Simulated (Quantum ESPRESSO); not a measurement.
## Input and output of a self-consistent single point for KI (Fm-3m, 2 atoms in the cell) (Quantum ESPRESSO)

Method: LDA (PZ), GBRV 1.5 ultrasoft (LDA) pseudopotentials (plane waves; Quantum ESPRESSO).

The input file:

```fortran
&control
  calculation = 'scf',
  outdir = './tmp/',
  pseudo_dir = './',
  tprnfor = .true.,
  tstress = .true.,
/
&system
  ibrav = 2,
  celldm(1) = 13.2935618826,
  nat = 2,
  ntyp = 2,
  ecutwfc = 40,
  ecutrho = 200,
  occupations = 'smearing',
  smearing = 'fermi-dirac',
  degauss = 0.0036749,
/
&electrons
  conv_thr = 1.0d-9,
  mixing_beta = 0.4,
/
ATOMIC_SPECIES
K     39.0983  k_lda_v1.4.uspp.F.UPF
I    126.9045  i_lda_v1.uspp.F.UPF
ATOMIC_POSITIONS angstrom
K     0.0000000000    0.0000000000    0.0000000000
I    -3.5173250000    3.5173250000    3.5173250000
K_POINTS automatic
6 6 6  0 0 0
```

Output, abridged:

```
     G-vector sticks info
     --------------------
     sticks:   dense  smooth     PW     G-vecs:    dense   smooth      PW
     Sum        1213     967    295                27941    20107    3287

     bravais-lattice index     =            2
     lattice parameter (alat)  =      13.2936  a.u.
     unit-cell volume          =     587.3055 (a.u.)^3
     number of atoms/cell      =            2
     number of atomic types    =            2
     number of electrons       =        16.00
     number of Kohn-Sham states=           12
     kinetic-energy cutoff     =      40.0000  Ry
     charge density cutoff     =     200.0000  Ry
     scf convergence threshold =      1.0E-09
     mixing beta               =       0.4000
     number of iterations used =            8  plain     mixing
     Exchange-correlation= SLA  PZ   NOGX NOGC
                           (   1   1   0   0   0   0   0)

     crystal axes: (cart. coord. in units of alat)
               a(1) = (  -0.500000   0.000000   0.500000 )
               a(2) = (   0.000000   0.500000   0.500000 )
               a(3) = (  -0.500000   0.500000   0.000000 )

     reciprocal axes: (cart. coord. in units 2 pi/alat)
               b(1) = ( -1.000000 -1.000000  1.000000 )
               b(2) = (  1.000000  1.000000  1.000000 )
               b(3) = ( -1.000000  1.000000 -1.000000 )

     ./k_lda_v1.4.uspp.F.UPF
     Pseudo is Ultrasoft + core correction, Zval =  9.0
     Using radial grid of  841 points,  6 beta functions with:
     Q(r) pseudized with  6 coefficients,  rinner =    1.500   1.500   1.500
                                                       1.500   1.500

     ./i_lda_v1.uspp.F.UPF
     Pseudo is Ultrasoft + core correction, Zval =  7.0
     Using radial grid of  893 points,  6 beta functions with:
     Q(r) pseudized with  8 coefficients,  rinner =    1.500   1.500   1.500
                                                       1.500   1.500

     atomic species   valence    mass     pseudopotential
     K                 9.00    39.09830     K ( 1.00)
     I                 7.00   126.90450     I ( 1.00)

     48 Sym. Ops., with inversion, found

   Cartesian axes

     site n.     atom                  positions (alat units)
         1        K      tau(   1) = (   0.0000000   0.0000000   0.0000000  )
         2        I      tau(   2) = (  -0.5000000   0.5000000   0.5000000  )

     number of k points=    16  Fermi-Dirac smearing, width (Ry)=  0.0037
                       cart. coord. in units 2pi/alat
        k(    1) = (   0.0000000   0.0000000   0.0000000), wk =   0.0092593
        k(    2) = (  -0.1666667   0.1666667  -0.1666667), wk =   0.0740741
        k(    3) = (  -0.3333333   0.3333333  -0.3333333), wk =   0.0740741
   [... 13 lines left out ...]

     Dense  grid:    27941 G-vectors     FFT dimensions: (  45,  45,  45)

     Smooth grid:    20107 G-vectors     FFT dimensions: (  40,  40,  40)

     Initial potential from superposition of free atoms

     starting charge      15.4971, renormalised to      16.0000

     Self-consistent Calculation

     iteration #  1     ecut=    40.00 Ry     beta= 0.40
     Davidson diagonalization with overlap
     ethr =  1.00E-02,  avg # of iterations =  6.5

     Threshold (ethr) on eigenvalues was too large:
     Diagonalizing with lowered threshold

     Davidson diagonalization with overlap
     ethr =  5.69E-04,  avg # of iterations =  3.0

     total energy              =    -121.86372281 Ry
     estimated scf accuracy    <       0.08701292 Ry

     iteration #  2     ecut=    40.00 Ry     beta= 0.40
     Davidson diagonalization with overlap
     ethr =  5.44E-04,  avg # of iterations =  2.4

     total energy              =    -121.86836024 Ry
     estimated scf accuracy    <       0.00935477 Ry

     iteration #  3     ecut=    40.00 Ry     beta= 0.40
     Davidson diagonalization with overlap
     c_bands:  1 eigenvalues not converged
     ethr =  5.85E-05,  avg # of iterations = 11.4

     total energy              =    -121.87173759 Ry
     estimated scf accuracy    <       0.00134624 Ry

   [... 5 blocks of this kind left out ...]

     iteration #  9     ecut=    40.00 Ry     beta= 0.40
     Davidson diagonalization with overlap
     ethr =  6.84E-10,  avg # of iterations =  6.6

     total energy              =    -121.87213417 Ry
     estimated scf accuracy    <          2.2E-09 Ry

     iteration # 10     ecut=    40.00 Ry     beta= 0.40
     Davidson diagonalization with overlap
     ethr =  1.38E-11,  avg # of iterations =  9.3

     End of self-consistent calculation

          k = 0.0000 0.0000 0.0000 (  2565 PWs)   bands (ev):

   -26.9922 -10.6710 -10.6710 -10.6710  -9.4639   1.1731   1.1731   1.1731
     4.8047   7.4667   7.4668   8.2395

          k =-0.1667 0.1667-0.1667 (  2535 PWs)   bands (ev):

   -26.9915 -10.7251 -10.6712 -10.6712  -9.3767   0.7135   1.0747   1.0747
     5.4620   7.3753   7.7641   7.7642

   [... 14 blocks of this kind left out ...]

     the Fermi energy is     3.1596 ev

!    total energy              =    -121.87213418 Ry
     estimated scf accuracy    <          6.7E-10 Ry
     smearing contrib. (-TS)   =      -0.00000000 Ry
     internal energy E=F+TS    =    -121.87213418 Ry

     The total energy is F=E-TS. E is the sum of the following terms:
     one-electron contribution =     -29.42870820 Ry
     hartree contribution      =      19.08398539 Ry
     xc contribution           =     -56.36248116 Ry
     ewald contribution        =     -55.16493021 Ry

     convergence has been achieved in  10 iterations

     Forces acting on atoms (cartesian axes, Ry/au):

     atom    1 type  1   force =     0.00000000    0.00000000    0.00000000
     atom    2 type  2   force =     0.00000000    0.00000000    0.00000000

     Total force =     0.000000     Total SCF correction =     0.000000

          total   stress  (Ry/bohr**3)                   (kbar)     P=      -16.74
  -0.00011378   0.00000000   0.00000000          -16.74        0.00        0.00
   0.00000000  -0.00011378   0.00000000            0.00      -16.74        0.00
   0.00000000   0.00000000  -0.00011378            0.00        0.00      -16.74

   JOB DONE.
```

The run converged in 10 iterations.

The starting cell has typed, rounded lattice constants, without a prior relaxation at this level. Its lattice was rescaled by up to half a per cent. Spin-orbit coupling is off.
